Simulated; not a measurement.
# MgB2, point defects

The reference is a 12-atom supercell of MgB₂ (space group P6/mmm, No. 191) at its relaxed geometry.

```xyz
12
Lattice="6.1486 0.0000 0.0000 -3.0743 5.3249 0.0000 3.0743 5.3249 3.5275" Properties=species:S:1:pos:R:3 pbc="T T T"
Mg     0.0000     0.0000     0.0000
Mg    -1.5372     2.6624     0.0000
Mg     3.0743     0.0000     0.0000
Mg     1.5372     2.6624     0.0000
B      3.0743     7.0998     1.7638
B      4.6115     4.4374     1.7638
B      0.0000     7.0998     1.7638
B      1.5372     4.4374     1.7638
B      4.6115     6.2124     1.7638
B      6.1486     3.5499     1.7638
B      1.5372     6.2124     1.7638
B      3.0743     3.5499     1.7638
```

One neutral defect a cell, atoms relaxed at fixed cell.

The values are results of plane-wave PAW DFT at the PBE level (unnamed code 420 eV), without spin-orbit coupling, not measurements.

| case | largest displacement of a host atom from its site in the perfect cell | pressure |
|---|---|---|
| perfect supercell | – | 0.0 GPa |
| Be on a B site | ___ | ___ |
| B interstitial (started 1.57 Å from the nearest host atom) | 0.82 Å | ___ |
| Li interstitial (started 1.57 Å from the nearest host atom), symmetric start | 0.36 Å | 13.1 GPa |
| B interstitial (started 1.76 Å from the nearest host atom), symmetric start | 0.01 Å | 12.6 GPa |
| H interstitial (started 1.76 Å from the nearest host atom) | 0.13 Å | ___ |

Task: Complete the table.

Result: 
- Be on a B site, largest displacement of a host atom from its site in the perfect cell: 0.11 Å
- Be on a B site, pressure: 7.1 GPa
- B interstitial (started 1.57 Å from the nearest host atom), pressure: 6.3 GPa
- H interstitial (started 1.76 Å from the nearest host atom), pressure: 4.6 GPa

The cell is small, so the values are those of an ordered compound at a high defect concentration; dilute-limit values will differ. Defects with a symmetric start kept the site's symmetry and may sit on a saddle; the others started slightly shaken. All final runs are without spin polarisation.
